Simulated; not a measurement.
Amorphous Nb16O40Li2, 58 atoms at 4.28 g/cm³, one PBE-relaxed geometry, zone centre. Methods: PBE, scalar-relativistic without spin-orbit coupling; r2SCAN, scalar-relativistic without spin-orbit coupling; HSE06, scalar-relativistic without spin-orbit coupling. Plane waves to 420 eV (r2SCAN 500 eV); exact exchange is cut at the cell's faces. The usual formal charges leave 2 electrons over, so the level spacing at the Fermi energy parts defect or band states and needn't be the band gap. The spacing changes strongly with the k-mesh, so it is a value of this cell and mesh. PBE was run without spin polarisation. The higher rungs were started with moments on some atoms, which died out.

Preparation: random packing, a CHGNet melt and quench, and a DFT relaxation. O atoms were pushed apart under 1.9 Å during the dynamics, to hinder bonds among them. The hot cell started wider than the set density and was brought back towards it in steps. It is the lowest in DFT energy of 2 quenches. It is a model cell: composition and starting density were chosen by hand, and all elements were melted together. No dispersion term was used. Its density started from a set value of 4.28 and ended at 4.28 g/cm³. Cooling (nominally 210 K/ps over its main leg) ran many orders faster than in experiment, which tends to leave more defects and strain. Values belong to this one cell and scatter from quench to quench. The volume was held where the preparation left it, at a PBE pressure of 0.3 GPa. Stress components on the final sampling reach 2.4 GPa. On a 2×2×2 Γ-centred mesh force components of up to 0.32 eV/Å stay, since the relaxation ran on the zone centre alone.

The relaxation ran on the zone centre alone. At PBE the level spacing at the Fermi energy is 0.12 eV on a 2×2×2 Γ-centred mesh, and the spacing at the zone centre alone 0.47 eV.

### Question
What zone-centre spacing does r2SCAN give, roughly?

### Answer
0.53 eV (+0.06 eV against PBE).

### Question
What zone-centre spacing does HSE06 give, roughly?

### Answer
0.94 eV (+0.46 eV against PBE).

The highest filled and the lowest empty state spread over these numbers of atoms (participation numbers): PBE: 12.6 and 21.3; r2SCAN: 11.6 and 19.5; HSE06: 10.1 and 18.0.
